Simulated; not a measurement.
Consider AlN in the wurtzite structure (space group P6_3mc, No. 186).

```yaml
crystal:
  lattice:
    - [3.11382, 0.00000, 0.00000]
    - [-1.55691, 2.69665, 0.00000]
    - [0.00000, 0.00000, 4.98358]
  atoms:
    - { symbol: Al, position: [0.33333, 0.66667, 0.99641] }
    - { symbol: Al, position: [0.66667, 0.33333, 0.49641] }
    - { symbol: N, position: [0.33333, 0.66667, 0.37839] }
    - { symbol: N, position: [0.66667, 0.33333, 0.87839] }
```

The other end (x = 1) is GaN in the wurtzite structure (space group P6_3mc, No. 186): 11.37 Å³/atom, gap 1.88 eV.

The values are results of PBEsol, PAW, 420 eV (without spin-orbit coupling), not measurements.

Before the change:

- Band gap = 4.09 eV
- Valence-band top at Γ = 0.00, -0.22, -0.22 eV

One thing is altered: a fraction x = 0.667 of the Al sites is given to Ga, ordered in a cell of 12 atoms (starting symmetry Cmc2_1) and fully relaxed.

Starting cell:

```xyz
12
Lattice="0.0000 0.0000 -5.0781 -4.7593 -2.7478 0.0000 0.0000 5.4956 0.0000" Properties=species:S:1:pos:R:3 pbc="T T T"
Ga    -4.7593    -0.9159    -0.0182
Al    -1.5864    -0.9159    -0.0182
Ga    -3.1729     1.8319    -0.0182
Ga    -3.1729     3.6637    -2.5573
Ga     0.0000     3.6637    -2.5573
Al    -1.5864     0.9159    -2.5573
N     -4.7593    -0.9159    -3.1566
N     -1.5864    -0.9159    -3.1566
N     -3.1729     1.8319    -3.1566
N     -3.1729     3.6637    -0.6175
N      0.0000     3.6637    -0.6175
N     -1.5864     0.9159    -0.6175
```

### Question
Estimate the effect on the band gap and valence-band top at Γ.

### Answer
The band gap shrinks by 1.45 eV, from 4.09 eV to 2.64 eV; the valence-band top at Γ (three highest levels, from the VBM) changes from 0.00, -0.22, -0.22 eV to 0.00, 0.00, -0.01 eV.

These are small ordered cells, not random alloys; other orderings at the same x differ. Whether these cells are dynamically stable was not tested.
